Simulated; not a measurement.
# MnTlF3, magnetic orders

Start from MnTlF3 (space group Pm-3m, No. 221; ferromagnetic; a cell from a computed database, its experimental status unchecked).

```cif
data_F3MnTl
_chemical_formula_sum 'Mn1 Tl1 F3'
_space_group_name_H-M_alt 'Pm-3m'
_space_group_IT_number 221
_space_group_name_Hall '-P 4 2 3'
_cell_length_a 4.24806
_cell_length_b 4.24806
_cell_length_c 4.24806
_cell_angle_alpha 90.000
_cell_angle_beta 90.000
_cell_angle_gamma 90.000
loop_
_atom_site_label
_atom_site_type_symbol
_atom_site_symmetry_multiplicity
_atom_site_Wyckoff_symbol
_atom_site_fract_x
_atom_site_fract_y
_atom_site_fract_z
_atom_site_occupancy
Mn1 Mn 1 b 0.50000 0.50000 0.50000 1
Tl1 Tl 1 a 0.00000 0.00000 0.00000 1
F1 F 3 c 0.00000 0.50000 0.50000 1
```

Each order is relaxed in cell and atoms; arrows give the starting signs on the magnetic atoms.

The values are results of Kohn–Sham DFT with the PBEsol+U (U_eff on d states: Mn 3.90 eV) functional, run with PAW and 420 eV plane waves, no spin-orbit coupling, not measurements.

Notes on the quantities. gap character: in this cell's own zone, which can be folded; energy relative to the base: σ→0.

```tsv
change	gap character	energy relative to the base	shortest interatomic distance	largest site moment
base	–	0 meV/atom	2.124 Å	4.24 μB
↑↓ start, q = (1/2, 1/2, 1/2), 10 atoms	indirect, L → X	-4 meV/atom	2.121 Å	4.22 μB
↑↓ start, q = (0, 1/2, 1/2), 10 atoms	?	?	2.122 Å	4.23 μB
↑↓ start, q = (0, 0, 1/2), 10 atoms	indirect, A → Γ	-2 meV/atom	2.123 Å	4.23 μB
```

### Question
Complete the table.

### Answer

- ↑↓ start, q = (0, 1/2, 1/2), 10 atoms, gap character: indirect, R → M
- ↑↓ start, q = (0, 1/2, 1/2), 10 atoms, energy relative to the base: -3 meV/atom

Other magnetic orders, which the real material may have, were not ruled out. With Tl present, leaving out spin-orbit coupling can change the band edges. No phonon test of stability was made. The base started in Cm and relaxed to Pm-3m at this level. The U values are a database's picks, fitted on other projectors than the ortho-atomic ones used here. k-point labels follow each cell's own Brillouin zone.
